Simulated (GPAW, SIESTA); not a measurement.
A SIESTA input for a self-consistent single point of Y (P1, 4 atoms in the cell) (DFT, LDA PW92, numerical atomic orbitals DZP, PseudoDojo LDA standard norm-conserving potentials (rewritten from UPF to PSML)):

```
# files in the folder: Y.psml (PseudoDojo LDA standard)
SystemName  Y
SystemLabel siesta

NumberOfAtoms                4
NumberOfSpecies              1
%block ChemicalSpeciesLabel
  1 39 Y
%endblock ChemicalSpeciesLabel
LatticeConstant              1.0 Bohr
%block LatticeVectors
     6.843117816    0.000000000    0.000000000
    -3.421558908    5.926313408    0.000000000
     0.000000000    0.000000000   22.017775444
%endblock LatticeVectors
AtomicCoordinatesFormat      Bohr
%block AtomicCoordinatesAndAtomicSpecies
     0.065536539   -0.084248471    0.152186864  1
     0.077943112    0.060649891   11.034758608  1
     0.027215080    3.855422450    5.203747102  1
     3.250867599    2.094483611   16.635970593  1
%endblock AtomicCoordinatesAndAtomicSpecies

XC.functional                LDA
XC.authors                   PW92
PAO.BasisSize                DZP
PAO.EnergyShift              0.005 Ry
MeshCutoff                   350 Ry
%block kgrid.MonkhorstPack
    6   0   0  0.0
    0   6   0  0.0
    0   0   2  0.0
%endblock kgrid.MonkhorstPack
OccupationFunction           FD
ElectronicTemperature        100.0 meV

MaxSCFIterations             150
SCF.Mixer.Method             Broyden
SCF.Mixer.Weight             0.1
SCF.Mixer.History            8
SCF.DM.Tolerance             1.0E-04
Diag.ParallelOverK           true
WriteForces                  true
```

Give the GPAW input for the same structure, mesh, smearing and functional.

This is the input that was run; spellings and numerical settings could be chosen otherwise.

```python
from ase import Atoms
from ase.units import GPa
from gpaw import GPAW, PW, FermiDirac

atoms = Atoms(['Y', 'Y', 'Y', 'Y'],
              cell=[[3.621222, 0.000000, 0.000000],
                    [-1.810611, 3.136070, 0.000000],
                    [0.000000, 0.000000, 11.651305]],
              positions=[[0.034680, -0.044582, 0.080534],
                         [0.041246, 0.032095, 5.839343],
                         [0.014402, 2.040202, 2.753704],
                         [1.720285, 1.108353, 8.803377]],
              pbc=True)

calc = GPAW(mode=PW(600),
            xc='LDA',
            kpts={'size': (6, 6, 2), 'gamma': True},
            occupations=FermiDirac(0.1),
            nbands=-8,
            convergence={'density': 1e-05},
            symmetry={'symmorphic': False, 'tolerance': 0.0005},
            maxiter=120,
            txt='-')

atoms.calc = calc

energy = atoms.get_potential_energy()
print('Energy (eV):', round(energy, 6))
forces = atoms.get_forces()
print('Forces (eV/Ang):')
print(forces.round(5))
stress = atoms.get_stress()
print('Stress (GPa, Voigt):', (stress / GPa).round(4))
```

Basis settings and potentials, where a program has them, do not carry over. This input uses DFT LDA (Perdew-Wang 92), plane waves, GPAW PAW datasets LDA (gpaw-data 1.0.1). LDA parametrisations can differ slightly between programs.

The starting cell was generated: these elements placed on a structure prototype, without a prior relaxation; it need not be a known phase or ordering of this composition. Its atoms were displaced at random from the sites of space group no. 194.
